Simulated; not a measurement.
The parent structure is Sn (space group I4_1/amd, No. 141; a = 5.947 Å, c = 3.212 Å).

(Cell as relaxed with PBE.)

Levels (PAW, earlier PAW set): PBE (420 eV, no SOC); r2SCAN (500 eV, no SOC).

Each level relaxes its own structure.

```csv
base,PBE,r2SCAN
volume per atom,28.40 Å³,27.60 Å³
lattice parameter a,5.947 Å,5.888 Å
band gap,zero,zero
```

One thing is altered: Pb takes the place of Sn on all its sites, then cell and atoms are relaxed.

```
quantity                           PBE  r2SCAN
-----------------------------  -------  ------
shortest interatomic distance  3.255 Å       ?
c/a ratio                        0.535       ?
```

Task: Given the PBE results, estimate those of r2SCAN.

Result: 
- shortest interatomic distance, r2SCAN: 3.215 Å
- c/a ratio, r2SCAN: 0.537

PBE's shortest interatomic distance lies 0.040 Å above r2SCAN's (1.2 %). Neither level is exact; r2SCAN is the comparison here, not a measurement.

Stability against distortions was not tested. As relaxed here, Pb is a hypothetical phase, not in the database extracts checked.
